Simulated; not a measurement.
Take P in the black-P type structure (space group Cmce, No. 64; a = 3.350 Å, b = 9.898 Å, c = 3.827 Å; layered, stacked along the Cartesian y axis) as the base.

Calculations: DFT with PBEsol-D3(BJ), PAW potentials and a 420 eV plane-wave cutoff, no spin-orbit coupling. The base cell is relaxed at this level, which contracts it far below that of real black phosphorus, mostly along c, and leaves it without a band gap, whereas the real material is a semiconductor.

Before the change:

```
Quantity                          Value
-----------------------------  --------
Shortest interatomic distance  223.4 pm
```

One thing is altered: the layers are restacked (one layer a cell, next layer shifted by [0, 1/2], start Cccm; a/√3 is a third of the long diagonal of a hexagonal layer's cell, and shifts in brackets are in units of the in-plane vectors) and relaxed.

Starting cell:

```yaml
crystal:
  lattice:
    - [-3.34991, 0.00000, 0.00000]
    - [0.00000, -3.82668, 0.00000]
    - [0.00000, 1.91334, 4.94909]
  atoms:
    - { symbol: P, position: [0.00000, 0.94317, 0.00000] }
    - { symbol: P, position: [0.50000, 0.55683, 0.00000] }
    - { symbol: P, position: [0.50000, 0.66553, 0.44472] }
    - { symbol: P, position: [0.00000, 0.27919, 0.44472] }
```

Predict the new gap between layers.

The gap between layers is 2.76 Å.

Predict the new layer repeat distance.

The layer repeat distance amounts to 4.97 Å.

How does this affect the shortest interatomic distance?

The shortest interatomic distance grows by 1.0 pm to 224.4 pm.

No phonon test of stability was made.
